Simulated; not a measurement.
# Point defect S interstitial in zinc-blende BN

Method: PBE, PAW (plane waves to 420 eV). Cell: 64 sites, 2×2×2 repeats of a cell of 8 atoms; final energies on a 2×2×2 shifted mesh. Site at the start: void with 4N nearest. Finite-size correction: monopole term and site-potential alignment. Dielectric constants: PBE linear response of the host. Host gap at this level: 4.46 eV. Finite-size and sampling errors can reach tenths of an eV here. PBE underestimates the host's gap, which shifts levels and can delocalise carriers. Spin–orbit coupling is left out. Each state is the lowest found from its start.

The name describes the start; the neighbours show where the atoms ended.

Charges with a result: +1, 0, −1, −2. Others weren't obtained, and one of them could lie lower, also by skipping a charge.

| charge | moment (μB) | largest move off a lattice site (Å) | neighbours of the last S atom of the defect at the end (Å) | image correction with alignment (eV) |
|---|---|---|---|---|
| +1 | 1.0 | 0.75 | B 1.62, N 1.67, N 1.67, B 2.07, B 2.07 | 0.88 |
| 0 | not spin-polarised | 0.70 | B 1.61, N 1.70, N 1.70, B 2.12, B 2.12, B 2.12, B 2.12 | 0.00 |
| −1† | 1.0 | 0.51 | B 1.66, N 1.73, B 1.78, B 1.85, N 1.92, N 2.09 | -0.19 |
| −2† | not spin-polarised | 0.50 | B 1.72, B 1.72, B 1.72, N 1.96, N 1.96, N 1.96 | 0.25 |

† Not settled in this cell, so no level is given: charge −1: a large or scattered potential alignment, level within 0.1 eV of a band edge or past it; charge −2: a large or scattered potential alignment.

Transition levels above the valence-band maximum: ε(+1/0) = 1.82 eV. With a charge missing or unsettled, these needn't be thermodynamic levels.

Flagged in the runs: a doubtful potential alignment, a strain field that reaches the edge of the cell.
